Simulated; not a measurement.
**A computed series for MgB2: response to strain**

Base system: MgB₂ (space group P6/mmm, No. 191; a = 3.064 Å, c = 3.498 Å; relaxed with 0.1 eV smearing). Axes: x lies along a and z along c of the hexagonal cell.

Strains are applied to the cell and any free atomic positions relax; under biaxial strain the out-of-plane vector relaxes too.

Level of theory: DFT with PBEsol, PAW potentials and a 420 eV plane-wave cutoff, without spin-orbit coupling.

Notes on the quantities. in-plane stress: mean in-plane stress (compression positive).

| change | shortest interatomic distance | in-plane stress |
|---|---|---|
| base | 176.9 pm | – |
| biaxial strain −2.50 %, plane normal [001], relaxed out of plane | 172.5 pm | +13.6 GPa |
| biaxial strain −2.00 %, plane normal [001], relaxed out of plane | 173.4 pm | ___ |
| biaxial strain −1.50 %, plane normal [001], relaxed out of plane | 174.2 pm | +7.8 GPa |
| biaxial strain −1.00 %, plane normal [001], relaxed out of plane | 175.1 pm | +5.1 GPa |
| biaxial strain +0.50 %, plane normal [001], relaxed out of plane | 177.8 pm | -2.4 GPa |
| biaxial strain +1.50 %, plane normal [001], relaxed out of plane | 179.6 pm | -6.8 GPa |
| biaxial strain +2.00 %, plane normal [001], relaxed out of plane | 180.4 pm | -8.9 GPa |
| biaxial strain +2.50 %, plane normal [001], relaxed out of plane | 181.3 pm | -10.8 GPa |
| biaxial strain +3.00 %, plane normal [001], relaxed out of plane | 182.2 pm | -12.7 GPa |

Question: One entry is withheld; estimate it.

Answer: 
- biaxial strain −2.00 %, plane normal [001], relaxed out of plane, in-plane stress: +10.6 GPa

No phonon test of stability was made. The final runs are not spin-polarised.
